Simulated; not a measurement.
Starting structure for a constructed model of the (111) surface of fcc Cu, (√3x√3)R30° layer of Se, one a cell, on the site that continues the host's stacking (bottom of the slab: a bare face, its two planes held).

```xyz
19
Lattice="3.8502 2.2229 0.0000 -3.8502 2.2229 0.0000 0.0000 0.0000 29.0000" Properties=species:S:1:pos:R:3 pbc="T T T"
Cu    -2.5668     1.4819     8.1681
Cu     0.0000     1.4819     8.1681
Cu     2.5668     1.4819     8.1681
Cu    -1.2834     0.7410    10.2639
Cu     1.2834     0.7410    10.2639
Cu     0.0000     2.9639    10.2639
Cu     0.0000     0.0000    12.3597
Cu    -1.2834     2.2229    12.3597
Cu     1.2834     2.2229    12.3597
Cu    -2.5668     1.4819    14.4555
Cu     0.0000     1.4819    14.4555
Cu     2.5668     1.4819    14.4555
Cu    -1.2834     0.7410    16.5513
Cu     1.2834     0.7410    16.5513
Cu     0.0000     2.9639    16.5513
Cu     0.0000     0.0000    18.6470
Cu    -1.2834     2.2229    18.6470
Cu     1.2834     2.2229    18.6470
Se    -2.5668     1.4819    20.8319
```

Computed with PBE (plane waves to 420 eV, PAW).

Model: 19-atom slab, 12.7 Å thick at the start with caps and adatoms (thin: gaps and levels are the slab's own), 10x10x1 mesh, Fermi-Dirac 0.1 eV, dipole correction, 6 atoms held, the rest relaxed; held to the start's symmetry, so lower structures may exist; no spin, no spin-orbit, no U. Held atoms (counted from 1): 1, 2, 3, 4, 5, 6.

Q: Which atoms move most when this structure relaxes, how far, and what energy is gained?

A: the energy falls by 0.63 eV. It is one candidate, not shown to be the stable structure of the face. Moves over a fifth of the largest (Å, atoms counted from 1):

| atom | Δx | Δy | Δz |
|---|---|---|---|
| Se19 | 0.00 | 0.00 | -0.43 |

Path of the relaxation:

```
step  E − E_final (eV)  largest force component (eV/Å)
----  ----------------  ------------------------------
1                0.632                           2.573
2                0.163                           1.526
3                0.030                           0.555
4                0.005                           0.150
5                0.000                           0.026
6                0.000                           0.014
```
